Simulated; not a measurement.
# How far PBE-D3(BJ) and PBEsol-D3(BJ) part for MgBr2, two layers a cell, second turned by 180° and not shifted, start P6_3/mmc

Consider MgBr₂ in the CdI2 type structure (space group P-3m1, No. 164; a = 3.8200 Å, c = 6.2745 Å; a model cell; layered, stacked along the Cartesian z axis).

(Cell as relaxed with PBE-D3(BJ).)

Levels (PAW): PBE-D3(BJ) (420 eV, no spin-orbit coupling); PBEsol-D3(BJ) (420 eV, scalar-relativistic without spin-orbit coupling).

Each level relaxes its own structure.

```csv
base,PBE-D3(BJ),PBEsol-D3(BJ)
volume per atom,26.43 Å³,24.82 Å³
lattice parameter a,3.820 Å,3.767 Å
band gap,4.37 eV,4.26 eV
```

Perturbation: the layers are restacked (two layers a cell, second turned by 180° and not shifted, start P6_3/mmc; a/√3 is a third of the long diagonal of a hexagonal layer's cell, and shifts in brackets are in units of the in-plane vectors) and relaxed.

```json
[
 {"quantity": "shortest interatomic distance", "PBE-D3(BJ)": "2.674 Å", "PBEsol-D3(BJ)": "(withheld)"},
 {"quantity": "band gap", "PBE-D3(BJ)": "4.53 eV", "PBEsol-D3(BJ)": "(withheld)"},
 {"quantity": "energy relative to the base (σ→0)", "PBE-D3(BJ)": "+16 meV/atom", "PBEsol-D3(BJ)": "(withheld)"}
]
```

Problem. Predict the PBEsol-D3(BJ) column.

Solution. 
- shortest interatomic distance, PBEsol-D3(BJ): 2.646 Å
- band gap, PBEsol-D3(BJ): 4.49 eV
- energy relative to the base (σ→0), PBEsol-D3(BJ): +23 meV/atom

PBE-D3(BJ)'s shortest interatomic distance lies 0.028 Å above PBEsol-D3(BJ)'s (1.1 %); PBE-D3(BJ)'s band gap lies 0.04 eV above PBEsol-D3(BJ)'s; PBE-D3(BJ)'s energy relative to the base lies 7 meV/atom below PBEsol-D3(BJ)'s. Neither level is exact; PBEsol-D3(BJ) is the comparison here, not a measurement.

No phonon test of stability was made.
